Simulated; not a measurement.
Variants of one calculation on a (111) slab of BaZrO3 (cut from a parent of space group no. 221; 15 atoms in the cell)

```yaml
crystal:
  lattice:
    - [6.08470, 0.00000, 0.00000]
    - [3.04235, 5.26951, 0.00000]
    - [0.00000, 0.00000, 16.08010]
  atoms:
    - { symbol: Ba, position: [0.63617, 0.63617, 0.38656] }
    - { symbol: Ba, position: [0.30284, 0.30284, 0.53781] }
    - { symbol: Ba, position: [0.96950, 0.96950, 0.68906] }
    - { symbol: Zr, position: [0.30284, 0.30284, 0.31094] }
    - { symbol: Zr, position: [0.96950, 0.96950, 0.46219] }
    - { symbol: Zr, position: [0.63617, 0.63617, 0.61343] }
    - { symbol: O, position: [0.63617, 0.13617, 0.38656] }
    - { symbol: O, position: [0.13617, 0.13617, 0.38656] }
    - { symbol: O, position: [0.13617, 0.63617, 0.38656] }
    - { symbol: O, position: [0.30284, 0.80284, 0.53781] }
    - { symbol: O, position: [0.80284, 0.80284, 0.53781] }
    - { symbol: O, position: [0.80284, 0.30284, 0.53781] }
    - { symbol: O, position: [0.96950, 0.46950, 0.68906] }
    - { symbol: O, position: [0.46950, 0.46950, 0.68906] }
    - { symbol: O, position: [0.46950, 0.96950, 0.68906] }
```

Base run A: the program with PBE, PAW files, self-consistent single point.

Its settings: kpoints.mp_grid.grid = 4 4 1; hamiltonian.xc = pbe; hamiltonian.pseudopotentials = {kind: paw} (the program's default PAW files); scf.occupations.method = cold; scf.occupations.width = 0.1 eV; efield.axis = 3; efield.dipole_correction = true.

The starting cell comes from a database of computed structures (which also holds hypothetical and non-ambient phases and stackings), without a prior relaxation at this level. The slab is cut from that crystal, and its faces are unrelaxed. Its lattice was rescaled in the plane by a random factor within 2.5 % of one. Spin polarisation is off, though cut faces can carry moments; the slab shows no gap. In the base run, forces exceed 1 eV/Å.

ΔF is the free energy per atom less that of run A. A dash stands where there is no value to compare (another energy zero or no entropy term, no result, no spin, no clean gap, or a mesh too coarse for one). Total energies depend on the potentials, the functional and any Hubbard or dispersion term, so they are compared only between runs that share all of them.

Run A gave: largest force (eV/Å) 6.061; k-points 4.

Runs:
- B: kpoints.mp_grid.grid: 4 4 1 → 5 5 1; scf.occupations.width: 0.1 eV → 0.3 eV
- C: hamiltonian.hubbard.sites: default → [{species: Zr, l: d, u_eff: 8.0}] eV; hamiltonian.hubbard.projectors: default → ortho-atomic [PBE+U]
- D: crystal.symmetry.detect: default → false
- E: kpoints.mp_grid.grid: 4 4 1 → 10 10 1
- F: scf.mixing.preconditioner: default (the program chose LDOS) → resta; scf.mixing.eps_inf: default → 3
- G: scf.mixing.algorithm: default (the program chose MSR1) → msr1

Question: What does run C change against A?

Answer: The largest force goes from 6.061 to 3.916 eV/Å.

Question: What does run B change against A?

Answer: The free energy stays essentially unchanged (within 1 meV/atom) and the largest force goes from 6.061 to 5.925 eV/Å.

```csv
run,ΔF (meV/atom),largest force (eV/Å),k-points
A,0.00,6.061,4
B,-0.73,5.925,5
C,–,3.916,4
D,0.00,6.061,10
E,0.30,6.063,14
F,0.00,6.061,4
G,0.00,6.061,4
```

Keys are those of the program.
